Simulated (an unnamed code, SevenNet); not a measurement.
Ga (model structure, started from the lonsdaleite type, P6/mmm, No. 191, flat honeycomb layers stacked directly above each other; a and c are those of the primitive cell with 2 atoms, half the 4-atom cell that was run): properties by level of theory

```csv
level (code),lattice parameter a (Å),lattice parameter c (Å)
SevenNet-0,4.434,(withheld)
SevenNet-l3i5,4.500,(withheld)
LDA (unnamed code),(withheld),2.669
PBE (unnamed code),4.452,2.759
PBEsol (unnamed code),4.362,2.701
r²SCAN (unnamed code),4.359,2.723
```

Question: Some entries are withheld; supply them.

Answer: 
- SevenNet-0, lattice parameter c (Å): 2.720
- SevenNet-l3i5, lattice parameter c (Å): 2.652
- LDA (unnamed code), lattice parameter a (Å): 4.300

The unnamed code's density-functional and Hartree–Fock values are scalar-relativistic unless marked +SOC, with PAW data made under PBE.

Computed values are for the static lattice.

A model structure was made by putting elements into a prototype or built by hand; it is no filed structure, need not be a known phase, and can be a saddle point held by its symmetry.
